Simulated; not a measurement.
**Response to strain in KTaO3**

Consider KTaO₃ in the cubic perovskite structure (space group Pm-3m, No. 221; a = 4.0244 Å). Axes: x, y, z lie along the cube axes.

Strains are applied to the cell and any free atomic positions relax; under biaxial strain the out-of-plane vector relaxes too.

Level of theory: plane-wave PAW DFT at the PBE level (unnamed code 420 eV), no spin-orbit coupling.

Notes on the quantities. energy relative to the base: free energy F.

```tsv
biaxial strain, plane normal [111], relaxed out of plane (%)	energy relative to the base (meV/atom)
-2.5	18.3
-2	11.7
-1.5	6.5
-1	?
-0.5	0.7
0	0.0
```

Fit ΔE = Aε² + Bε³ (ε in %) to the rows shown and predict the withheld row.

Least squares on the printed values gives A = 2.86 and B = -0.028 meV/atom (largest residual 0.0 meV/atom); this predicts 2.9 meV/atom, and the run gives 2.9 meV/atom, in agreement.

Stability against distortions was not tested.
